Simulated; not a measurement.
System: spinel CdAl₂O₄. Method: BLYP (plane waves, PAW).

Numerical settings: plane-wave cutoff 520 eV, 8×8×8 k mesh, Fermi–Dirac smearing 0.01 eV, scalar-relativistic PAW data made under PBE.

Response to compression and expansion:

| V (Å³/atom) | P (GPa) | direct gap at Γ (eV) |
|---|---|---|
| 10.637 | 7.36 | 2.929 |
| 10.858 | 3.49 | 2.816 |
| 11.080 | 0.01 | 2.705 |
| 11.302 | -3.13 | 2.597 |
| 11.523 | -5.95 | 2.489 |

A straight line through the gaps at Γ against ln V gives a volume deformation potential dE_g(Γ)/d ln V of -5.5 eV: the gap at Γ widens under compression.

Note: the volume lies 6 % above that of the published cell.

Spin–orbit coupling is not included.
